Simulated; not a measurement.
**Effect of S → Cl on InS**

The parent structure is InS (space group Pnnm, No. 58; a = 4.880 Å, b = 10.687 Å, c = 4.000 Å).

Now apply this change: full substitution S → Cl, then cell and atoms are relaxed.

Method: PBE, PAW, cutoff 420 eV, no spin-orbit coupling, earlier PAW set. Γ-centred 8×8×8 mesh, Fermi–Dirac width 0.05 eV, for the changed cell.

```tsv
quantity	base	changed	shift
volume per atom	26.07 Å³	31.34 Å³	+5.264 Å³
space group	Pnnm (No. 58)	Cmcm (No. 63)	–
band gap	1.53 eV	1.41 eV	-0.12 eV
gap character	–	indirect, Σ₀–Γ (10 % along) → k = (-1/2, -1/2, 3/8) in the run's primitive reciprocal basis	–
smallest direct gap	1.71 eV	1.67 eV	-0.04 eV
electron mass	1.9 mₑ along a, 0.20 mₑ along b, 0.55 mₑ along c (off the special points)	0.40 mₑ along a, 0.42 mₑ along b, 0.20 mₑ along c (off the special points)	–
```

Final structure:

```
CELL_PARAMETERS angstrom
      2.22161    -6.29598     0.00000
      2.22161     6.29598     0.00000
      0.00000     0.00000     4.48107
ATOMIC_POSITIONS crystal
  In 0.88442 0.11558 0.25000
  In 0.11558 0.88442 0.75000
  Cl 0.65657 0.34343 0.25000
  Cl 0.34343 0.65657 0.75000
```

Effective masses come from finite differences of ±0.01 Å⁻¹. Whether these cells are dynamically stable was not tested. For InCl in this form, whether it has been made was not checked. k-point labels follow each cell's own Brillouin zone.
